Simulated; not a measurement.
## A computed series for KTaO3: response to strain

Start from KTaO3 in the cubic perovskite structure (space group Pm-3m, No. 221; a = 3.985 Å). Axes: x, y, z lie along the cube axes.

Strains are applied to the cell and the out-of-plane vector relaxes. The strained cells keep the symmetry P4/mmm, which holds every atom at its ideal site, so polar off-centring is excluded.

Calculations: PBEsol (PAW; 420 eV plane waves; no SOC).

| biaxial strain, plane normal [001], relaxed out of plane (%) | band gap (eV) |
|---|---|
| 0 | 2.14 |
| 0.6 | 2.10 |
| 1.2 | 2.06 |
| 1.8 | 2.03 |
| 2.4 | ? |
| 3 | 1.96 |

**Question.** Fit E_g = E₀ + Dε (ε in %) to the rows shown and predict the withheld row.

**Answer.** Least squares on the printed values gives E₀ = 2.14 eV, D = -59.5 meV per % of strain (largest residual 0.01 eV); this predicts 1.99 eV, and the run gives 1.99 eV, in agreement.

With Ta present, leaving out spin-orbit coupling can change the band edges. Stability against distortions was not tested; tensile strain favours polar ones in KTaO3, and these would change the gap.
